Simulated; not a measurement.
**Response to strain in Fe2B**

Base system: Fe$_{2}$B (space group I4/mcm, No. 140; ferromagnetic).

```xyz
6
Lattice="-2.4917 2.4917 2.0778 2.4917 -2.4917 2.0778 2.4917 2.4917 -2.0778" Properties=species:S:1:pos:R:3 pbc="T T T"
Fe     0.8243     3.3160     0.0000
Fe     1.6673    -0.8243     2.0778
Fe     1.6673     0.8243     0.0000
Fe     0.8243     1.6673     2.0778
B      0.0000     0.0000     1.0389
B      0.0000     0.0000     3.1167
```

Cartesian axes are those of the cell as printed.

Strains are applied to the cell and any free atomic positions relax; under biaxial strain the out-of-plane vector relaxes too; under stress the whole cell relaxes.

Calculations: PBEsol/PAW, spin-orbit coupling left out.

Notes on the quantities. pressure: mean of the normal stresses, compression positive; energy relative to the base: free energy F.

```tsv
case	pressure	volume per atom	energy relative to the base	largest site moment
base	0.0 GPa	8.60 Å³	0 meV/atom	1.64 μB
biaxial strain −4.30 %, plane normal [001], relaxed out of plane	17.9 GPa	8.16 Å³	+62 meV/atom	1.47 μB
biaxial strain −0.91 %, plane normal [001], relaxed out of plane	3.7 GPa	8.49 Å³	+2.6 meV/atom	1.61 μB
isotropic strain −0.25 %	1.9 GPa	8.54 Å³	+0.4 meV/atom	1.61 μB
uniaxial stress, 8 GPa compression along z	–	8.49 Å³	+4.4 meV/atom	1.56 μB
```

The magnetic state is the one reached from the starting moments; the real material's order can differ, and small cells can't hold many antiferromagnetic ones. Without a gap, meshes like the base's 15×15×15 leave anisotropic stresses uncertain by several tenths of a GPa, and small strain energies with them. Stability under load was not tested beyond the relaxation.
